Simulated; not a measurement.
(Hf,Ta)O(O,N) alloys, polar orthorhombic (Pca2_1) start, 24-atom cells

Cells and atoms relaxed. Order is of the Hf and Ta sites (0 as in a random alloy, negative unlike neighbours favoured). Rows 4 and 5 are two different ordered arrangements (in row 5 the first shell is mixed as in a random alloy, but all neighbours in the second shell are unlike); the others are quasi-random. Sheared cells and those that changed their type are left out. Enthalpies are against end members in the polar orthorhombic (Pca2_1) type. The polar orthorhombic (Pca2_1) type need not be the stable form of every end member, so that mixing against the stable forms can cost more.

Level of theory: PBE (plane waves to 420 eV, PAW). Scalar-relativistic, without spin–orbit coupling; the runs are not spin-polarised; PBE gaps are too small against experiment.

| site fractions | space group | order in the first shell | volume (Å³/atom) | mixing enthalpy (meV a site of the first mixed sublattice) | PBE gap (eV) |
|---|---|---|---|---|---|
| (1) Hf 0.125, Ta 0.875, O 0.125, N 0.875 | P1 | -0.14 | 10.71 | 73 | 1.94 |
| (2) Hf 0.250, Ta 0.750, O 0.250, N 0.750 | P1 | -0.17 | 10.85 | 134 | 2.37 |
| (3) Hf 0.500, Ta 0.500, O 0.500, N 0.500 | P1 | -0.25 | 11.02 | 148 | 2.70 |
| (4) Hf 0.500, Ta 0.500, O 0.500, N 0.500 | P1 | -0.50 | 11.04 | 185 | 2.70 |
| (5) Hf 0.500, Ta 0.500, O 0.500, N 0.500 | P1 | 0.00 | 11.03 | 172 | 2.64 |
| (6) Hf 0.875, Ta 0.125, O 0.875, N 0.125 | P1 | -0.14 | 11.33 | 103 | ? |

Question: Fill in the missing entries.

Answer: 
- (6) Hf 0.875, Ta 0.125, O 0.875, N 0.125, PBE gap (eV): 3.27
